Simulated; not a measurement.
# A computed series for CsSnBr3: element substitutions

Start from CsSnBr3 in the cubic perovskite structure (space group Pm-3m, No. 221; a = 5.896 Å).

Each row replaces one element on all its sites; cell and atoms are relaxed.

All numbers come from plane-wave PAW DFT at the PBE level (unnamed code 420 eV), no spin-orbit coupling.

```
case     band gap  shortest interatomic distance     density
-------  --------  -----------------------------  ----------
base      0.65 eV                        2.948 Å  3.98 g/cm³
Cs → Ba      zero                        2.932 Å  4.08 g/cm³
Cs → Li   0.50 eV                        2.910 Å  3.08 g/cm³
Br → Au      zero                        2.711 Å  8.78 g/cm³
```

Stability against distortions was not tested. As relaxed here, BaSnBr3, LiSnBr3 and CsSnAu3 are hypothetical phases, not in the database extracts checked. The final runs are not spin-polarised. An odd electron count without spin: BaSnBr3. Many cubic perovskites are stable only at high temperature; tilts and polar distortions were not tested.
